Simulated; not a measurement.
Starting geometry of a relaxation of a model of amorphous Si24O48Ti, as a machine-learned potential (CHGNet) left it. It is a model cell: composition and starting density were chosen by hand, and all elements were melted together. Formal charges leave 4 electrons over.

```
CELL_PARAMETERS angstrom
     10.32443     0.00000     0.00000
      0.00000    10.32443     0.00000
      0.00000     0.00000    10.32443
ATOMIC_POSITIONS crystal
  Si 0.65369 0.36293 0.18753
  Si 0.58630 0.75426 0.49233
  Si 0.73530 0.52472 0.95389
  Si 0.56510 0.59844 0.27698
  Si 0.81674 0.39425 0.68339
  Si 0.42697 0.37295 0.35680
  Si 0.99898 0.59400 0.06872
  Si 0.30020 0.80597 0.46585
  Si 0.13289 0.34362 0.40765
  Si 0.60928 0.95208 0.95777
  Si 0.83137 0.12849 0.56743
  Si 0.51306 0.68705 0.00033
  Si 0.81605 0.13850 0.10103
  Si 0.83745 0.65543 0.57053
  Si 0.96415 0.34199 0.93049
  Si 0.22564 0.77037 0.98161
  Si 0.26020 0.95569 0.22709
  Si 0.05396 0.63552 0.37121
  Si 0.00352 0.09686 0.31491
  Si 0.34258 0.10090 0.98959
  Si 0.57706 0.26132 0.59965
  Si 0.17342 0.27976 0.70973
  Si 0.43069 0.32372 0.82779
  Si 0.74735 0.88975 0.68841
  O  0.50814 0.31818 0.23085
  O  0.50245 0.60346 0.13234
  O  0.05824 0.32843 0.80944
  O  0.66371 0.38644 0.65298
  O  0.47653 0.30492 0.48913
  O  0.23538 0.89188 0.58226
  O  0.13876 0.29622 0.55752
  O  0.83172 0.42488 0.84971
  O  0.06597 0.48438 0.40801
  O  0.67296 0.40673 0.03569
  O  0.01838 0.64126 0.21646
  O  0.13050 0.00463 0.30392
  O  0.71007 0.04577 0.03318
  O  0.29837 0.36730 0.74684
  O  0.89084 0.51691 0.62410
  O  0.64890 0.88275 0.56225
  O  0.83833 0.01757 0.67824
  O  0.34964 0.89566 0.34332
  O  0.10599 0.66603 0.97865
  O  0.27469 0.34529 0.34034
  O  0.91583 0.07672 0.44574
  O  0.75135 0.24095 0.20343
  O  0.46982 0.02050 0.93286
  O  0.89651 0.21325 0.98485
  O  0.67909 0.15911 0.53356
  O  0.04488 0.24905 0.31672
  O  0.68899 0.49568 0.27050
  O  0.19680 0.87554 0.86762
  O  0.43234 0.74211 0.52924
  O  0.88508 0.26089 0.63791
  O  0.58012 0.82309 0.04377
  O  0.45387 0.52889 0.36631
  O  0.22889 0.83815 0.12450
  O  0.84280 0.76296 0.68723
  O  0.49843 0.21123 0.72753
  O  0.68285 0.63549 0.53844
  O  0.84691 0.61593 0.01935
  O  0.93060 0.69784 0.44992
  O  0.66650 0.90051 0.82132
  O  0.19006 0.70641 0.40929
  O  0.33521 0.07176 0.14846
  O  0.61695 0.61313 0.89800
  O  0.59745 0.74261 0.33291
  O  0.91777 0.05702 0.18809
  O  0.38139 0.25275 0.96296
  O  0.19268 0.12504 0.73511
  O  0.01600 0.43626 0.04464
  O  0.36614 0.70253 0.94458
  Ti 0.27012 0.96844 0.73647
```

Method: PBE, scalar-relativistic without spin-orbit coupling (plane waves to 420 eV, PAW). Sampling: the zone centre alone; Fermi-Dirac width 0.02 eV; no spin polarisation. The cell is held.

Bonds are counted up to Si-Si 2.60 Å, Si-O 2.00 Å, Si-Ti 2.78 Å, O-O 1.58 Å, O-Ti 2.49 Å, Ti-Ti 3.12 Å. Two cations that share two anions don't count as bonded, nor two that share one unless they lie closer than Si-Si 2.38 Å, Si-Ti 2.71 Å, Ti-Ti 3.04 Å.

Problem. What does the relaxation do?

Solution. The energy falls by 27 meV/atom in 20 steps, and the largest force component goes from 2.80 to 0.022 eV/Å. Self-consistency was reached. Stress components of up to 2.0 GPa stay. Mean coordination at one set of cut-offs (metal atoms count anions alone where O, N, F or Cl are present): Si 3.92 to 3.96, O 2.02 to 2.02, Ti 3.00 to 3.00. A later run seeded with moments lost them.

Problem. How do the atoms move (Å, apart from the cell's own change and a common shift)?

Solution. 
```json
[
 {"atom": "O47", "dx": "0.63", "dy": "0.55", "dz": "0.41"},
 {"atom": "O37", "dx": "0.55", "dy": "-0.43", "dz": "-0.06"},
 {"atom": "O30", "dx": "0.43", "dy": "0.24", "dz": "0.14"},
 {"atom": "Ti73", "dx": "-0.29", "dy": "0.14", "dz": "0.25"},
 {"atom": "O69", "dx": "-0.33", "dy": "-0.08", "dz": "-0.20"},
 {"atom": "Si20", "dx": "0.29", "dy": "-0.11", "dz": "-0.24"},
 {"atom": "O64", "dx": "-0.11", "dy": "0.35", "dz": "0.12"},
 {"atom": "O70", "dx": "-0.33", "dy": "0.09", "dz": "0.12"},
 {"atom": "O33", "dx": "0.30", "dy": "0.18", "dz": "0.07"},
 {"atom": "O65", "dx": "-0.14", "dy": "-0.11", "dz": "-0.29"},
 {"atom": "O52", "dx": "-0.27", "dy": "-0.08", "dz": "0.04"},
 {"atom": "O46", "dx": "-0.08", "dy": "-0.19", "dz": "-0.19"},
 {"atom": "O68", "dx": "0.24", "dy": "0.13", "dz": "-0.02"},
 {"atom": "O27", "dx": "0.01", "dy": "0.26", "dz": "0.03"},
 {"atom": "O36", "dx": "0.13", "dy": "0.21", "dz": "0.08"},
 {"atom": "Si13", "dx": "0.17", "dy": "-0.10", "dz": "-0.10"},
 {"atom": "Si8", "dx": "0.06", "dy": "0.20", "dz": "0.03"},
 {"atom": "Si10", "dx": "0.21", "dy": "0.02", "dz": "0.03"},
 {"atom": "O71", "dx": "-0.18", "dy": "-0.02", "dz": "0.10"},
 {"atom": "O50", "dx": "-0.06", "dy": "0.19", "dz": "0.05"},
 {"atom": "O29", "dx": "0.07", "dy": "-0.16", "dz": "-0.09"},
 {"atom": "O57", "dx": "-0.18", "dy": "-0.03", "dz": "0.07"},
 {"atom": "O41", "dx": "0.08", "dy": "-0.16", "dz": "-0.07"},
 {"atom": "Si19", "dx": "0.09", "dy": "0.15", "dz": "0.04"},
 {"atom": "O58", "dx": "-0.10", "dy": "-0.12", "dz": "0.08"},
 {"atom": "O51", "dx": "0.00", "dy": "-0.17", "dz": "-0.04"},
 {"atom": "O54", "dx": "-0.03", "dy": "-0.09", "dz": "0.15"},
 {"atom": "O67", "dx": "0.10", "dy": "-0.14", "dz": "-0.03"},
 {"atom": "Si1", "dx": "-0.02", "dy": "-0.14", "dz": "-0.09"},
 {"atom": "O38", "dx": "0.00", "dy": "0.02", "dz": "-0.17"},
 {"atom": "O55", "dx": "-0.12", "dy": "0.07", "dz": "-0.08"},
 {"atom": "Si18", "dx": "0.03", "dy": "0.13", "dz": "0.07"},
 {"atom": "Si16", "dx": "-0.14", "dy": "-0.02", "dz": "0.07"},
 {"atom": "Si7", "dx": "-0.11", "dy": "-0.01", "dz": "0.10"},
 {"atom": "Si23", "dx": "-0.02", "dy": "0.15", "dz": "0.02"},
 {"atom": "O63", "dx": "-0.11", "dy": "0.05", "dz": "-0.09"},
 {"atom": "O43", "dx": "-0.07", "dy": "-0.09", "dz": "0.09"},
 {"atom": "O25", "dx": "-0.02", "dy": "-0.11", "dz": "-0.08"},
 {"atom": "O53", "dx": "0.00", "dy": "-0.03", "dz": "-0.13"},
 {"atom": "O48", "dx": "0.05", "dy": "-0.02", "dz": "-0.12"},
 {"atom": "Si6", "dx": "0.03", "dy": "-0.12", "dz": "-0.04"},
 {"atom": "Si4", "dx": "0.03", "dy": "-0.12", "dz": "-0.03"},
 {"atom": "O72", "dx": "-0.10", "dy": "0.04", "dz": "0.07"},
 {"atom": "O56", "dx": "0.02", "dy": "-0.12", "dz": "-0.05"},
 {"atom": "O35", "dx": "-0.08", "dy": "0.03", "dz": "0.09"},
 {"atom": "O49", "dx": "0.02", "dy": "-0.10", "dz": "0.06"},
 {"atom": "Si22", "dx": "-0.06", "dy": "0.10", "dz": "0.02"},
 {"atom": "O61", "dx": "-0.10", "dy": "0.01", "dz": "0.06"},
 {"atom": "O44", "dx": "0.02", "dy": "-0.11", "dz": "0.02"},
 {"atom": "O42", "dx": "0.03", "dy": "0.09", "dz": "-0.06"},
 {"atom": "O31", "dx": "-0.11", "dy": "0.02", "dz": "0.01"},
 {"atom": "O40", "dx": "0.02", "dy": "-0.09", "dz": "-0.05"},
 {"atom": "O39", "dx": "-0.02", "dy": "-0.09", "dz": "-0.05"},
 {"atom": "O28", "dx": "-0.01", "dy": "-0.06", "dz": "-0.09"},
 {"atom": "Si9", "dx": "0.04", "dy": "0.09", "dz": "0.05"},
 {"atom": "Si21", "dx": "-0.02", "dy": "-0.10", "dz": "0.01"},
 {"atom": "Si2", "dx": "0.01", "dy": "-0.08", "dz": "-0.05"},
 {"atom": "O60", "dx": "-0.03", "dy": "-0.09", "dz": "0.01"},
 {"atom": "Si15", "dx": "-0.05", "dy": "0.07", "dz": "-0.01"},
 {"atom": "O45", "dx": "0.05", "dy": "0.08", "dz": "0.00"},
 {"atom": "Si14", "dx": "-0.04", "dy": "-0.07", "dz": "0.04"},
 {"atom": "O62", "dx": "-0.03", "dy": "-0.01", "dz": "0.08"},
 {"atom": "O32", "dx": "-0.07", "dy": "0.05", "dz": "-0.02"},
 {"atom": "Si3", "dx": "-0.08", "dy": "0.01", "dz": "0.00"},
 {"atom": "Si5", "dx": "-0.05", "dy": "-0.06", "dz": "-0.01"},
 {"atom": "O59", "dx": "-0.06", "dy": "-0.04", "dz": "-0.02"},
 {"atom": "Si17", "dx": "-0.02", "dy": "0.04", "dz": "-0.06"},
 {"atom": "Si11", "dx": "0.02", "dy": "-0.06", "dz": "0.04"},
 {"atom": "Si12", "dx": "-0.07", "dy": "0.03", "dz": "-0.01"},
 {"atom": "Si24", "dx": "-0.02", "dy": "-0.07", "dz": "-0.02"},
 {"atom": "O66", "dx": "-0.05", "dy": "0.05", "dz": "0.01"},
 {"atom": "O34", "dx": "-0.02", "dy": "-0.04", "dz": "-0.05"},
 {"atom": "O26", "dx": "0.04", "dy": "0.00", "dz": "-0.02"}
]
```
